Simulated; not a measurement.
TeO2 (P2₁2₁2₁, No. 19), treated with PBE0 (plane waves, PAW).

Numerical settings: plane-wave cutoff 500 eV, 6×4×4 k mesh (along the axes of the cell as run), gaussian smearing 0.02 eV, scalar-relativistic PAW data made under PBE.

Cell (relaxed with r²SCAN):

```cif
data_O8Te4
_chemical_formula_sum 'Te4 O8'
_space_group_name_H-M_alt 'P212121'
_space_group_IT_number 19
_space_group_name_Hall 'P 2ac 2ab'
_cell_length_a 4.43403
_cell_length_b 4.88413
_cell_length_c 8.78123
_cell_angle_alpha 90.000
_cell_angle_beta 90.000
_cell_angle_gamma 90.000
loop_
_space_group_symop_operation_xyz
  'x, y, z'
  '-x+1/2, -y, z+1/2'
  'x+1/2, -y+1/2, -z'
  '-x, y+1/2, -z+1/2'
loop_
_atom_site_label
_atom_site_type_symbol
_atom_site_symmetry_multiplicity
_atom_site_Wyckoff_symbol
_atom_site_fract_x
_atom_site_fract_y
_atom_site_fract_z
_atom_site_occupancy
Te1 Te 4 a 0.38144 0.03215 0.60245 1
O1 O 4 a 0.27456 0.35722 0.46036 1
O2 O 4 a 0.17092 0.75387 0.27551 1
```

What does this level give for the band gap?


- band gap = 5.03 eV (on the SCF k mesh)

Note: cell and atoms aren't relaxed at this level (largest force component 0.40 eV/Å, pressure -1.6 GPa).

Spin–orbit coupling is not included.
